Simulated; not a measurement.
Take WS$_{2}$ (space group P6_3/mmc, No. 194; a = 3.1541 Å, c = 12.1408 Å; layered, stacked along the Cartesian z axis) as the base. Axes: x lies along a and z along c of the hexagonal cell.

The values are results of PBE-D3(BJ), spin-orbit coupling left out, not measurements.

Base values:

* **Pressure**: 0.00 GPa
* **Valence-band top at Γ**: 0.00, -1.30, -1.42 eV
* **Band gap**: 0.88 eV

Perturbation: tensor shear ε_xz = +1.00 % (engineering shear γ = 0.0200); the atoms relax in the strained cell.

Question: Predict the new pressure, energy relative to the base, valence-band top at Γ and band gap.

Answer: The pressure (mean of the normal stresses, compression positive) hardly moves (0.00 GPa against 0.02 GPa); the energy goes up by 0.5 meV/atom; the valence-band top at Γ (three highest levels, from the VBM) stays 0.00, -1.30, -1.42 eV; the band gap is nearly the same (0.88 eV against 0.89 eV).

Spin-orbit coupling, missing from the scalar runs, can matter with W. Stability against distortions was not tested.
